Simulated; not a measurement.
# Element substitutions in SnO

Take SnO in the litharge type structure (space group P4/nmm, No. 129; a = 3.770 Å, c = 4.560 Å; layered, stacked along the Cartesian z axis) as the base.

Each row replaces one element on all its sites; cell and atoms are relaxed.

The values are results of plane-wave PAW DFT at the PBEsol-D3(BJ) level (unnamed code 420 eV), without spin-orbit coupling, not measurements.

```csv
variant,density,c/a ratio,shortest interatomic distance
base,6.90 g/cm³,1.209,221.1 pm
Sn → Cd,8.45 g/cm³,0.737,225.4 pm
Sn → Pb,9.99 g/cm³,1.186,230.9 pm
Sn → Te,7.82 g/cm³,1.139,231.3 pm
```

Stability against distortions was not tested. As relaxed here, CdO and TeO are hypothetical phases, not in the database extracts checked. All final runs are without spin polarisation. CdO changed shape or symmetry markedly on relaxing and may have left the parent's structure type.
